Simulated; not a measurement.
**Defect calculation: Eu_Mg+V_O in rock-salt MgO**

Calculation: PBE, PAW (plane waves to 420 eV). Cell: 64 sites, 2×2×2 repeats of a cell of 8 atoms; final energies on a 2×2×2 shifted mesh. Sites at the start: the Mg site; O 2.13 Å away. Charged cells carry a point-charge image correction with potential alignment at far atoms. Dielectric constants: PBE linear response of the host. Host gap at this level: 4.46 eV. Finite-size and sampling errors can reach tenths of an eV here. Levels are measured in PBE's own, too narrow, gap. Spin–orbit coupling is left out, and no Hubbard U is applied to the open shells. Each state is the lowest found from its start.

Formation energies E_f are given with the Fermi level at the valence-band maximum. Chemical conditions: Mg-rich (Δμ(Mg) = 0.00 eV, Δμ(O) = -5.37 eV, Δμ(Eu) = -0.22 eV, bounded by EuO (Fm-3m); only phases computed here count, gases as isolated molecules at 0 K); O-rich (Δμ(Mg) = -5.37 eV, Δμ(O) = 0.00 eV, Δμ(Eu) = -5.59 eV, bounded by EuO (Fm-3m); only phases computed here count, gases as isolated molecules at 0 K). Reference phases: Eu: bcc Eu, ferromagnetic, Mg: hcp Mg, O: O2 molecule in a box. Eu2O3, the stable europium oxide under O-rich conditions, isn't among the phases, so the O-rich formation energies are too low.

The name describes the start; the neighbours show where the atoms ended.

Charges with a result: +2, +1, 0, −1. Others weren't obtained, and one of them could lie lower, also by skipping a charge.

```json
[
 {"charge": "+2", "moment (μB)": "7.0", "point group": "C4v", "largest move off a lattice site (Å)": "0.18", "neighbours of the last Eu atom of the defect at the end (Å)": "O 2.21, O 2.25, O 2.25, O 2.25, O 2.25", "image correction with alignment (eV)": "1.53", "E_f, Mg-rich (eV)": "-1.37", "E_f, O-rich (eV)": "4.00"},
 {"charge": "+1", "moment (μB)": "6.0", "point group": "C4v", "largest move off a lattice site (Å)": "0.14", "neighbours of the last Eu atom of the defect at the end (Å)": "O 2.24, O 2.26, O 2.26, O 2.26, O 2.26", "image correction with alignment (eV)": "0.56", "E_f, Mg-rich (eV)": "0.59", "E_f, O-rich (eV)": "5.96"},
 {"charge": "0", "moment (μB)": "7.0", "point group": "C4v", "largest move off a lattice site (Å)": "0.16", "neighbours of the last Eu atom of the defect at the end (Å)": "O 2.29, O 2.29, O 2.29, O 2.29, O 2.35", "image correction with alignment (eV)": "0.00", "E_f, Mg-rich (eV)": "3.72", "E_f, O-rich (eV)": "9.09"},
 {"charge": "−1†", "moment (μB)": "8.0", "point group": "–", "largest move off a lattice site (Å)": "0.20", "neighbours of the last Eu atom of the defect at the end (Å)": "O 2.30, O 2.30, O 2.33, O 2.33, O 2.47", "image correction with alignment (eV)": "-0.16", "E_f, Mg-rich (eV)": "–", "E_f, O-rich (eV)": "–"}
]
```

† Not settled in this cell, so no level is given: charge −1: carriers not clearly localised, level within 0.1 eV of a band edge or past it.

Point groups are those of the whole cell at tolerances of 0.03 and 0.1 Å ("near" where only the looser one holds); none is given for unsettled states.

Starting moments that weren't kept: charge −1 began with 6 μB and ended with 8.0.

Transition levels above the valence-band maximum: ε(+2/+1) = 1.96 eV; ε(+1/0) = 3.13 eV. With a charge missing or unsettled, these needn't be thermodynamic levels. Charge +1 was started only at 6 μB; the state with 8 μB wasn't tried. If it lies lower, ε(+2/+1) falls and ε(+1/0) rises.

Flagged in the runs: a strain field that reaches the edge of the cell.

All states together cost very roughly 5 core-hours.
